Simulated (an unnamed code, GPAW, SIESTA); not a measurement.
**a (110) slab of BaTiO3 (cut from a parent of space group no. 99; 10 atoms in the cell) computed with different codes at matched settings**

Self-consistent single point.

```yaml
crystal:
  lattice:
    - [4.10266, 0.00000, 0.00000]
    - [0.00000, 5.64325, 0.00000]
    - [0.00000, 0.00000, 18.23240]
  atoms:
    - { symbol: Ba, position: [0.40032, 0.11614, 0.45889] }
    - { symbol: Ba, position: [0.41738, 0.62556, 0.61483] }
    - { symbol: Ti, position: [0.88616, 0.61525, 0.45991] }
    - { symbol: Ti, position: [0.89599, 0.13283, 0.61566] }
    - { symbol: O, position: [0.94878, 0.36258, 0.38869] }
    - { symbol: O, position: [0.94569, 0.87891, 0.38419] }
    - { symbol: O, position: [0.44764, 0.61864, 0.46086] }
    - { symbol: O, position: [0.92158, 0.87512, 0.54394] }
    - { symbol: O, position: [0.95699, 0.40608, 0.53769] }
    - { symbol: O, position: [0.45948, 0.11889, 0.61271] }
```

Shared settings, as the unnamed code writes them: kpoints.mp_grid.grid = 3 3 1; scf.occupations.method = fermi_dirac; scf.occupations.width = 0.1 eV. Potentials and cutoffs stand in the table.

| code | model | largest force (eV/Å) | cutoff |
|---|---|---|---|
| unnamed code | PBEsol, PAW files made with PBE | 6.324 | 420 eV |
| GPAW | PBEsol, GPAW PAW datasets PBEsol (made by gpaw-setup) | 6.380 | 950 eV |
| SIESTA | GGA PBEsol, numerical atomic orbitals TZP, PseudoDojo PBEsol standard norm-conserving potentials (rewritten from UPF to PSML) | 6.522 | grid 350 Ry |

Size of the force on each atom (eV/Å): Sizes of forces hide their directions.

| code | Ba1 | Ba2 | Ti3 | Ti4 | O5 | O6 | O7 | O8 | O9 | O10 |
|---|---|---|---|---|---|---|---|---|---|---|
| unnamed code | 2.634 | 1.691 | 6.324 | 5.262 | 2.647 | 2.702 | 1.875 | 3.293 | 5.491 | 1.853 |
| GPAW | 2.640 | 1.553 | 6.380 | 5.163 | 2.559 | 2.633 | 1.881 | 3.253 | 5.558 | 1.902 |
| SIESTA | 2.399 | 0.852 | 6.522 | 5.280 | 2.832 | 2.809 | 1.530 | 3.295 | 5.597 | 1.718 |

On the unnamed code's run: spin polarisation is off, so a magnetic state, if there is one, cannot be reached. The two faces of this cut differ, and no dipole correction was used.

The spread over the programs that give each value: largest force within 0.198 eV/Å.

SIESTA uses small atom-centred bases, whose incompleteness enters pressures, forces and empty levels differently from a plane-wave cutoff.

The shared mesh is coarse (it stands for a supercell whose shortest vector is 12 Å), so the values are not converged in it.

The starting cell comes from a database of computed structures (which also holds hypothetical and non-ambient phases and stackings), without a prior relaxation at this level. The slab is cut from that crystal, and its faces are unrelaxed. Its atoms were displaced at random.

Left out of this page: CP2K (unsound by tests on forces, stress, charge or solver warnings).

Keys are those of the unnamed code.
